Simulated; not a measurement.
**What isotropic strain +1.15 % does to InSb**

Take InSb in the zinc blende structure (space group F-43m, No. 216; a = 6.5559 Å) as the base.

Modification: an isotropic linear strain of +1.15 %, atoms relaxed at fixed cell.

Level of theory: r2SCAN, PAW, cutoff 500 eV, no spin-orbit coupling. k-mesh 12×12×12 (Γ-centred); smearing 0.05 eV (Fermi–Dirac).

The volume per atom grows by 1.23 Å³ to 36.45 Å³ and the space group stays F-43m (No. 216). The energy grows by 5.4 meV/atom and the pressure goes from zero to -1.4 GPa. The band gap stays zero.

Final structure:

```
InSb
1.0
    0.00000     3.31566     3.31566
    3.31566     0.00000     3.31566
    3.31566     3.31566     0.00000
Sb In
1 1
Direct
  0.75000   0.75000   0.75000
  0.00000   0.00000   0.00000
```

Cost of the whole job for the changed cell (relaxation, final SCF and bands): about 50 core-seconds (a rough figure).

Spin-orbit coupling, missing from the scalar runs, can matter with Sb. Stability against distortions was not tested. All final runs are without spin polarisation. Gaps under 0.05 eV, about the width of the smearing, are given as zero. The zero or small gap of InSb can change with the level of theory.
